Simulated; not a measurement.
Starting geometry of a relaxation of a model of amorphous In9Ga9Zn9O36Cu, as a machine-learned potential (CHGNet) left it. It is a model cell: composition and starting density were chosen by hand, and all elements were melted together.

```
CELL_PARAMETERS angstrom
      9.30715     0.00000     0.00000
      0.00000     9.30715     0.00000
      0.00000     0.00000     9.30715
ATOMIC_POSITIONS crystal
  In 0.18359 0.45321 0.17404
  In 0.65197 0.30349 0.90112
  In 0.52132 0.97621 0.00063
  In 0.33088 0.44486 0.73675
  In 0.34074 0.84802 0.27691
  In 0.80934 0.50423 0.22340
  In 0.92839 0.19218 0.35658
  In 0.00872 0.58181 0.85545
  In 0.12217 0.92723 0.56002
  Ga 0.95406 0.26189 0.02868
  Ga 0.12188 0.54571 0.49268
  Ga 0.85457 0.91296 0.09960
  Ga 0.02804 0.76565 0.27491
  Ga 0.31496 0.74880 0.90246
  Ga 0.07408 0.93407 0.90130
  Ga 0.67401 0.87665 0.34772
  Ga 0.43621 0.11236 0.65369
  Ga 0.66692 0.67647 0.88063
  Zn 0.28711 0.18270 0.96485
  Zn 0.77511 0.02075 0.67080
  Zn 0.65954 0.34136 0.56229
  Zn 0.99364 0.24958 0.67679
  Zn 0.80431 0.66589 0.54942
  Zn 0.46549 0.55328 0.08735
  Zn 0.48137 0.53199 0.40573
  Zn 0.49251 0.78817 0.59416
  Zn 0.50102 0.21326 0.25869
  O  0.94935 0.05956 0.00330
  O  0.87374 0.30699 0.84908
  O  0.81887 0.73154 0.25873
  O  0.69815 0.50784 0.43460
  O  0.01032 0.71926 0.49543
  O  0.14658 0.24530 0.09999
  O  0.32043 0.55928 0.54143
  O  0.81487 0.63822 0.75837
  O  0.55764 0.41279 0.73269
  O  0.52686 0.99561 0.24399
  O  0.49451 0.20396 0.03859
  O  0.09816 0.16218 0.50656
  O  0.41230 0.41843 0.23907
  O  0.98289 0.48473 0.05676
  O  0.09173 0.45257 0.67926
  O  0.70236 0.86154 0.54971
  O  0.35043 0.94569 0.58237
  O  0.51184 0.74400 0.38187
  O  0.27762 0.96507 0.93852
  O  0.59484 0.08484 0.78178
  O  0.30405 0.22154 0.76002
  O  0.66037 0.52316 0.01855
  O  0.28834 0.53779 0.94829
  O  0.81161 0.20188 0.55461
  O  0.14513 0.76081 0.79352
  O  0.82682 0.99668 0.28210
  O  0.98379 0.99738 0.72543
  O  0.01667 0.79551 0.05906
  O  0.80798 0.28009 0.17770
  O  0.01949 0.42890 0.35573
  O  0.13708 0.93226 0.32447
  O  0.48360 0.22268 0.48044
  O  0.70622 0.85027 0.98041
  O  0.42108 0.76491 0.07707
  O  0.48972 0.72598 0.79394
  O  0.19700 0.65091 0.28175
  Cu 0.27880 0.22716 0.45368
```

Level of theory: PBE, scalar-relativistic without spin-orbit coupling (plane waves to 420 eV, PAW). Sampling: the zone centre alone; Fermi-Dirac width 0.02 eV; collinear spin, started from a total moment of 1 μB (at the end a net moment of 0.9 μB). One k-point is coarse where levels lie close to the Fermi energy, as here: forces can move by some tenths of an eV/Å on a denser mesh. The cell may change its volume and shape.

Cut-offs for bonds: In-In 3.12 Å, In-Ga 2.90 Å, In-Zn 2.90 Å, In-O 2.56 Å, In-Cu 3.01 Å, Ga-Ga 2.68 Å, Ga-Zn 2.68 Å, Ga-O 2.62 Å, Ga-Cu 2.79 Å, Zn-Zn 2.68 Å, Zn-O 2.32 Å, Zn-Cu 2.79 Å, O-O 1.58 Å, O-Cu 2.38 Å, Cu-Cu 2.90 Å. Two cations that share two anions don't count as bonded, nor two that share one unless they lie closer than In-In 3.04 Å, In-Ga 2.82 Å, In-Zn 2.82 Å, In-Cu 2.93 Å, Ga-Ga 2.61 Å, Ga-Zn 2.61 Å, Ga-Cu 2.72 Å, Zn-Zn 2.61 Å, Zn-Cu 2.72 Å, Cu-Cu 2.82 Å.

Question: What does the relaxation do?

Answer: The energy falls by 8 meV/atom in 12 steps, and the largest force component goes from 0.37 to 0.017 eV/Å. Self-consistency was reached. The volume changes by +2.4 %, to 825.4 Å³ (the energy change holds a step of up to some meV/atom where a fresh plane-wave basis is taken at the new cell). Stress components of up to 0.1 GPa stay. Mean coordination at one set of cut-offs (metal atoms count anions alone where O, N, F or Cl are present): In 5.22 to 5.11, Ga 4.78 to 4.78, Zn 4.00 to 4.00, O 3.56 to 3.53, Cu 2.00 to 2.00.

Question: How do the atoms move (Å, apart from the cell's own change and a common shift)?

Answer: 
```tsv
atom	dx	dy	dz
Ga14	0.03	-0.22	-0.04
O50	0.06	-0.13	-0.13
O52	-0.04	-0.07	0.17
O55	-0.04	0.14	0.09
O46	0.04	0.09	0.09
In7	-0.11	0.07	0.03
In4	0.03	-0.09	-0.10
In8	-0.05	-0.12	-0.01
O61	-0.03	-0.12	-0.04
O58	0.07	-0.06	0.08
Zn24	-0.02	-0.11	-0.04
Ga12	-0.01	0.12	-0.01
In5	0.00	-0.07	-0.09
O33	0.04	0.08	-0.06
O44	0.01	-0.01	0.10
O28	-0.04	0.05	-0.08
Zn27	-0.07	-0.06	-0.04
Cu64	-0.01	-0.09	0.04
Ga15	0.05	-0.04	0.06
O54	0.08	-0.02	0.02
O41	0.02	0.08	0.04
O30	-0.01	-0.03	0.08
O34	0.01	-0.08	-0.03
O37	-0.06	-0.05	-0.05
O29	0.05	0.07	0.02
In1	-0.02	0.00	0.08
O39	-0.06	0.00	-0.05
Zn21	-0.01	0.06	-0.05
Zn26	0.02	0.07	0.02
O51	-0.06	0.03	0.03
Zn25	0.02	0.07	-0.03
Zn20	0.05	0.03	0.05
Zn23	0.01	0.07	0.01
In3	-0.05	0.00	-0.04
O38	0.06	-0.02	0.00
O36	0.04	-0.03	-0.03
O60	-0.04	0.04	0.01
Zn22	-0.01	0.05	-0.02
O63	-0.05	0.01	-0.02
O48	-0.02	-0.02	-0.04
O32	0.04	0.00	0.04
O59	-0.02	-0.03	-0.04
O45	-0.03	0.03	0.03
O43	0.04	0.04	0.01
O35	-0.01	0.05	0.01
O56	0.02	0.04	-0.02
O47	0.05	0.00	0.00
Zn19	0.02	0.03	-0.04
Ga17	0.04	0.01	0.02
Ga18	0.01	0.02	0.04
O62	0.02	0.00	-0.04
Ga11	-0.02	0.03	0.02
In9	0.01	0.04	0.00
Ga13	-0.03	0.03	0.02
O53	-0.03	0.03	0.00
In6	0.01	0.03	-0.02
O42	-0.03	-0.01	-0.01
O57	0.00	-0.02	0.02
O49	0.01	0.02	-0.01
In2	0.01	0.01	-0.02
Ga10	0.02	-0.01	0.00
O31	0.01	0.02	-0.01
Ga16	0.00	-0.02	0.00
O40	0.00	-0.01	0.01
```
